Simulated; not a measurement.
Start from ZnO in the wurtzite structure (space group P6_3mc, No. 186; a = 3.279 Å, c = 5.294 Å). Axes: x lies along a and z along c of the hexagonal cell.

Calculations: PBE (PAW, no spin-orbit coupling).

Before the change:

| Property | Result |
|---|---|
| Band gap | 0.74 eV |

It is then changed as follows: tensor shear ε_xz = +1.33 % (engineering shear γ = 0.0266); the atoms relax in the strained cell.

**Question.** Predict the new stress, energy relative to the base and band gap.

**Answer.** The stress (xx, yy, zz, yz, xz, xy; compression positive) comes out as (-0.05, 0.00, 0.00, 0.00, -0.99, 0.00) GPa; the energy goes up by 1.0 meV/atom; the band gap decreases by 0.01 eV, from 0.74 eV to 0.73 eV.

Whether these cells are dynamically stable was not tested.
